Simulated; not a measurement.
For TaS2 (R3m, No. 160, 3 atoms in the cell; start mp-10014; the layered 3R polytype, with Ta in trigonal prisms of S), PBE (plane waves, PAW) gives:

- lattice constant a = 3.341 Å
- c axis length = 20.937 Å

What does PBE-D4 (plane waves, PAW) give for the same quantities?


- lattice constant a: 3.311 Å (shrinks by 0.9 %)
- lattice parameter c: 18.197 Å (drops by 13 %)

Changes are worked out from the printed values.

Unless a cell is named, each level is at its own relaxed cell (PBE 22.49, PBE-D4 19.20 Å³/atom).

Levels without +SOC leave out spin–orbit coupling, which shifts energies and cells of such heavy elements.

Caveats: the relaxation could not lower the start's symmetry, so the cell can be a saddle point above a distorted one (PBE, PBE-D4). The program's density-functional and Hartree–Fock values are scalar-relativistic unless marked +SOC, with PAW data made under PBE.

A start named mp-… is a Materials Project structure, which need not be a measured phase.
